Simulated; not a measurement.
Take Ti$_{3}$Al (space group P6_3/mmc, No. 194; a = 5.7474 Å, c = 4.6319 Å) as the base. Axes: x lies along a and z along c of the hexagonal cell.

All numbers come from plane-wave PAW DFT at the r2SCAN level (unnamed code 500 eV), spin-orbit coupling left out, earlier PAW set.

Strains are applied to the cell and any free atomic positions relax; under biaxial strain the out-of-plane vector relaxes too.

One change was made to it. Results:

| quantity | base | after |
|---|---|---|
| volume per atom | 16.56 Å³ | 17.16 Å³ |
| energy relative to the base (free energy F) | 0 meV/atom | +15 meV/atom |
| pressure (mean of the normal stresses, compression positive) | 0.0 GPa | -3.8 GPa |
| band gap | zero | zero |

Question: Name the change that was made.
A. isotropic strain −2.87 %
B. biaxial strain +0.71 %, plane normal [001], relaxed out of plane
C. biaxial strain +2.51 %, plane normal [001], relaxed out of plane

Answer: C, biaxial strain +2.51 %, plane normal [001], relaxed out of plane. For comparison, the energy relative to the base in the other runs: isotropic strain −2.87 % gives +50 meV/atom; biaxial strain +0.71 %, plane normal [001], relaxed out of plane gives +1.3 meV/atom.

No phonon test of stability was made. All final runs are without spin polarisation.
